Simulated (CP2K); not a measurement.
# Several settings converged on Li (Im-3m, 1 atom in the cell)

```
CELL_PARAMETERS angstrom
      3.03150     0.00000     0.00000
     -1.01050     2.85812     0.00000
     -1.01050    -1.42906     2.47521
ATOMIC_POSITIONS crystal
  Li 0.00000 0.00000 0.00000
```

Base method: CP2K 2026.2 with PBEsol, GPW, DZVP-MOLOPT-SR-GTH basis, GTH-PBE potentials (GTH_POTENTIALS).

Base settings: CUTOFF = 400 Ry; REL_CUTOFF = 50 Ry; SMEAR/METHOD = GAUSSIAN; SIGMA = 0.1 eV; KPOINTS/SCHEME = MACDONALD 6 6 6 0.08333333333 0.08333333333 0.08333333333; XC_FUNCTIONAL = PBE:PBESOL; Li/BASIS_SET = DZVP-MOLOPT-SR-GTH-q3; Li/POTENTIAL = GTH-PBE-q3; METHOD = GPW; EPS_DEFAULT = 1e-11.

**The k-point mesh at a smearing width of 0.02 eV**

In this ladder: SIGMA = 0.02 eV.

Only quantities that move along the ladder and can be compared are tabulated.

```tsv
KPOINTS/SCHEME	free energy less the last step's (meV/atom)	pressure (GPa)
MONKHORST-PACK 5 5 5	3.93	-0.30
MACDONALD 6 6 6 0.08333333333 0.08333333333 0.08333333333	40.89	-0.15
MONKHORST-PACK 7 7 7	-2.30	-0.26
MACDONALD 8 8 8 0.0625 0.0625 0.0625	10.60	-0.22
MACDONALD 10 10 10 0.05 0.05 0.05	5.73	-0.24
MACDONALD 12 12 12 0.04166666667 0.04166666667 0.04166666667	3.13	-0.24
MACDONALD 14 14 14 0.03571428571 0.03571428571 0.03571428571	0.00	-0.26
```

Coarsest KPOINTS/SCHEME that holds the pressure within 0.1 GPa of the last step, with all finer ones: MONKHORST-PACK 7 7 7; the step before is off by 0.11 GPa.

Coarsest KPOINTS/SCHEME that holds the free energy within 5 meV/atom: not settled: the last two steps still differ by 3.1 meV/atom, over half the tolerance, so the ladder does not show it.

**The width of Fermi-Dirac smearing**

In this ladder: SMEAR/METHOD = FERMI_DIRAC; SIGMA = default; KPOINTS/SCHEME = MACDONALD 10 10 10 0.05 0.05 0.05.

Narrow widths need finer meshes than wide ones, so the last steps can hold mesh noise.

Only quantities that move along the ladder and can be compared are tabulated; pressure and forces are left out, as mesh noise rules them at narrow widths.

```tsv
ELECTRONIC_TEMPERATURE	free energy less the last step's (meV/atom)	energy extrapolated to zero width less the last step's (meV/atom)
11604.5 K	-624.30	-88.89
5802.26 K	-183.17	-20.24
3481.36 K	-71.91	-8.49
2320.9 K	-33.73	-4.66
1160.45 K	-7.94	-1.18
580.23 K	0.00	0.00
```

Widest ELECTRONIC_TEMPERATURE that holds the free energy within 5 meV/atom: not settled: the last two steps still differ by 7.9 meV/atom, over half the tolerance, so the ladder does not show it.

Widest ELECTRONIC_TEMPERATURE that holds the energy extrapolated to zero width within 2 meV/atom: not settled: the last two steps still differ by 1.2 meV/atom, over half the tolerance, so the ladder does not show it.

The extrapolation to zero width removes most of the smearing's effect on the energy.

**The width of cold smearing**

In this ladder: SMEAR/METHOD = MARZARI_VANDERBILT; KPOINTS/SCHEME = MACDONALD 10 10 10 0.05 0.05 0.05.

Narrow widths need finer meshes than wide ones, so the last steps can hold mesh noise.

Only quantities that move along the ladder and can be compared are tabulated; pressure and forces are left out, as mesh noise rules them at narrow widths.

| SIGMA | free energy less the last step's (meV/atom) |
|---|---|
| 1 eV | -19.35 |
| 0.5 eV | -7.53 |
| 0.3 eV | -3.62 |
| 0.2 eV | -1.91 |
| 0.1 eV | -0.31 |
| 0.05 eV | 0.00 |

Widest SIGMA that holds the free energy within 1 meV/atom of the last step, with all finer ones: 0.1 eV; the step before is off by 1.9 meV/atom.

On the base run: the starting cell has typed, rounded lattice constants, without a prior relaxation at this level. Its lattice was rescaled by up to half a per cent. Values carry the incompleteness of an atom-centred basis. The potentials were made for another functional than the one used. Without a gap this mesh is coarse (it stands for a supercell whose shortest vector is 18 Å).

Left out of this page: 4 runs of the series outside the window shown, repeating another row's setting, or not comparable.
